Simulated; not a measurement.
A self-consistent single point of LaScO3 (Pnma, 20 atoms in the cell) with the unnamed code.

Computed with PBE-D3BJ-ATM, PAW files (plane waves; the unnamed code).

```
LaScO3
1.0
    5.66425     0.00000     0.00000
    0.00000     7.90781     0.00000
    0.00000     0.00000     5.54862
La Sc O
4 4 12
Direct
  0.95538   0.25000   0.01146
  0.04462   0.75000   0.98854
  0.54462   0.75000   0.51146
  0.45538   0.25000   0.48854
  0.50000   0.00000   0.00000
  0.00000   0.00000   0.50000
  0.00000   0.50000   0.50000
  0.50000   0.50000   0.00000
  0.53377   0.25000   0.89948
  0.46623   0.75000   0.10052
  0.96623   0.75000   0.39948
  0.03377   0.25000   0.60052
  0.29628   0.94648   0.70362
  0.70372   0.05352   0.29638
  0.20372   0.05352   0.20362
  0.79628   0.94648   0.79638
  0.79628   0.55352   0.79638
  0.20372   0.44648   0.20362
  0.70372   0.44648   0.29638
  0.29628   0.55352   0.70362
```

Reference input (self-consistent single point, DFT, PBE, plane waves, PAW files): basis.ecutwfc = 30.9 Ry; kpoints.mp_grid.grid = 4 3 4; hamiltonian.xc = pbe; hamiltonian.pseudopotentials = {kind: paw} (the program's default PAW files); scf.occupations.method = fixed. This run's input differs from it in these lines:

```diff
@@ -34,2 +34,3 @@
   xc: pbe
+  dispersion: d3bjatm
   pseudopotentials:
```

Log, with long lists cut:

```
SCF iter   1: F=—  HF=-40398.645909 eV  |F-HF|=—  |Δ(HF+E_count)|=         —  Δρ=4.65e-2  dr2=4.70e0  ethr=3.10e-3  ⟨swp⟩=3.0  Hψ=5757  notcnv=0  defer=264
all-band conjugate gradients solve this SCF's bands
preconditioner: auto → Resta (q_TF=auto, 2.535 Å⁻¹)
SCF iter   2: F=—  HF=-40398.477738 eV  |F-HF|=—  |Δ(HF+E_count)|=   1.68e-1  Δρ=2.56e-2  dr2=1.64e0  ethr=2.94e-3  ⟨swp⟩=3.0  Hψ=2815  notcnv=0  defer=304
   [... lines left out ...]
SCF iter   6: F=—  HF=-40398.683211 eV  |F-HF|=—  |Δ(HF+E_count)|=   1.27e-3  Δρ=1.51e-4  dr2=4.98e-5  ethr=5.61e-7  ⟨swp⟩=2.0  Hψ=2992  notcnv=0  defer=323
SCF iter   7: F=—  HF=-40398.682898 eV  |F-HF|=—  |Δ(HF+E_count)|=   3.13e-4  Δρ=1.40e-4  dr2=3.74e-5  ethr=3.11e-8  ⟨swp⟩=2.0  Hψ=2837  notcnv=0  defer=323
SCF iter   8: F=—  HF=-40398.682891 eV  |F-HF|=—  |Δ(HF+E_count)|=   6.43e-6  Δρ=2.66e-5  dr2=1.43e-6  ethr=2.34e-8  ⟨swp⟩=2.0  Hψ=2600  notcnv=0  defer=323
SCF iter   9: F=-40398.682892 eV  HF=-40398.682892 eV  |F-HF|=7.06e-8  |Δ(HF+E_count)|=   3.09e-7  Δρ=6.04e-6  dr2=8.11e-8  ethr=6.25e-11  ⟨swp⟩=17.3  Hψ=12871  notcnv=0
SCF 1 converged in 9 iterations: F = -40398.682892 eV  dr2 = 8.11e-8
Free energy (F): -40398.682892 eV
Internal energy: -40398.682892 eV  (E = F + TS)
E sigma→0 (E₀):  -40398.682892 eV
Fermi energy:    10.848140 eV
--- Forces (eV/Å), atoms counted from 1 ---
  atom   1  La    -0.01171926    -0.00000000    -0.03504763
  atom   2  La     0.01171926     0.00000000     0.03504763
  atom   3  La     0.01171926    -0.00000000    -0.03504763
  atom   4  La    -0.01171926     0.00000000     0.03504763
  atom   5  Sc     0.00000000     0.00000000     0.00000000
  atom   6  Sc     0.00000000     0.00000000     0.00000000
  atom   7  Sc     0.00000000     0.00000000     0.00000000
  atom   8  Sc     0.00000000     0.00000000     0.00000000
  atom   9  O     -0.14614607    -0.00000000     0.08564832
   [... lines left out ...]
  atom  20  O     -0.06442739    -0.10767466    -0.00371461
--- Stress (GPa, compression-positive) ---
       12.923898      -0.000000      -0.000000
       -0.000000      12.518010       0.000000
       -0.000000       0.000000      13.494315
  P = ⅓ Tr σ = 12.9787 GPa (129.787 kbar)
  The stress holds the Pulay correction. Without it, at fixed plane waves, as pw.x and ABINIT print it: P = 12.6631 GPa
```

The run converged in 9 iterations. Against the reference run the pressure goes from 16.24 to 12.98 GPa, the largest force hardly changes (0.172 to 0.169 eV/Å) and the gap on the mesh stays at 4.091 eV.

The starting cell comes from a database of computed structures (which also holds hypothetical and non-ambient phases and stackings), without a prior relaxation at this level. Its lattice was rescaled by a random factor within 2.5 % of one. With a pressure of about 13 GPa the cell is away from its equilibrium volume at this level. The unnamed code's pressure includes its estimate of the finite-basis (Pulay) stress.

Keys are those of the unnamed code.
